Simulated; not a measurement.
Seebeck coefficient (μV/K, mean over directions) of n-type InP (F-43m) against carrier density, PBEsol with spin-orbit coupling, rigid bands. Computed gap 0.54 eV; densities at which minority carriers matter at this gap, or further valleys turn the trend, are left out. Conductivity mass 0.056 mₑ (harmonic mean over directions), N_c = 3.0e17 cm⁻³ at 300 K.

| electron density | 300 K | 500 K |
|---|---|---|
| 1e18 cm⁻³ | -135 | (withheld) |
| 3e18 cm⁻³ | -79 | -126 |
| 1e19 cm⁻³ | -44 | -73 |
| 3e19 cm⁻³ | (withheld) | -45 |
| 1e20 cm⁻³ | -18 | (withheld) |

**Question.** Fill in the missing entries.

**Answer.** 
- 1e18 cm⁻³, 500 K: -197
- 3e19 cm⁻³, 300 K: -27
- 1e20 cm⁻³, 500 K: -36

Rigid bands with a gap fixed in temperature, one relaxation time for all states, no polarons or phonon drag, and whether or not such doping can be reached.
